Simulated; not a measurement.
# Pressure series in C

The reference is C in the diamond structure (space group Fd-3m, No. 227).

```cif
data_C8
_chemical_formula_sum 'C8'
_space_group_name_H-M_alt 'Fd-3m :1'
_space_group_IT_number 227
_space_group_name_Hall 'F 4d 2 3 -1d'
_cell_length_a 3.56027
_cell_length_b 3.56027
_cell_length_c 3.56027
_cell_angle_alpha 90.000
_cell_angle_beta 90.000
_cell_angle_gamma 90.000
loop_
_atom_site_label
_atom_site_type_symbol
_atom_site_symmetry_multiplicity
_atom_site_Wyckoff_symbol
_atom_site_fract_x
_atom_site_fract_y
_atom_site_fract_z
_atom_site_occupancy
C1 C 8 a 0.00000 0.00000 0.00000 1
```
(The calculation used a cell of 2 atoms; values per cell refer to that cell.)

Cell and atoms are relaxed at each pressure.

Level of theory: r2SCAN, without spin-orbit coupling, earlier PAW set.

| change | electron mass | smallest direct gap | band gap |
|---|---|---|---|
| base | 1.6 mₑ along k, 0.28 mₑ across (off the special points) | 5.89 eV | 4.36 eV |
| pressure −2 GPa | 1.6 mₑ along k, 0.27 mₑ across (off the special points) | 5.88 eV | … |
| pressure −1 GPa | 1.6 mₑ along k, 0.27 mₑ across (off the special points) | 5.89 eV | 4.36 eV |
| pressure 0.3 GPa | 1.6 mₑ along k, 0.27 mₑ across (off the special points) | 5.90 eV | 4.36 eV |
| pressure 0.7 GPa | 1.6 mₑ along k, 0.27 mₑ across (off the special points) | 5.90 eV | 4.37 eV |
| pressure 1.5 GPa | 1.6 mₑ along k, 0.27 mₑ across (off the special points) | 5.90 eV | 4.37 eV |
| pressure 3 GPa | 1.6 mₑ along k, 0.27 mₑ across (off the special points) | 5.91 eV | … |
| pressure 5 GPa | 1.6 mₑ along k, 0.27 mₑ across (off the special points) | 5.92 eV | 4.39 eV |
| pressure 7.5 GPa | 1.6 mₑ along k, 0.27 mₑ across (off the special points) | 5.94 eV | 4.40 eV |
| pressure 10 GPa | 1.8 mₑ along k, 0.27 mₑ across (off the special points) | 5.95 eV | … |

**Question.** What belongs in the blanks?

**Answer.** 
- pressure −2 GPa, band gap: 4.35 eV
- pressure 3 GPa, band gap: 4.38 eV
- pressure 10 GPa, band gap: 4.41 eV

Load acts through the strain it causes; cell and atoms are relaxed under it. Masses are band curvatures over ±0.01 Å⁻¹ around the edge, which is taken at the lowest sampled point of a discrete k path. The jump of the mass along k at 10 GPa comes from this sampling and is no effect of pressure. Along k means along the line from Γ to the band edge. No phonon test of stability was made. No other phases were tried under pressure.
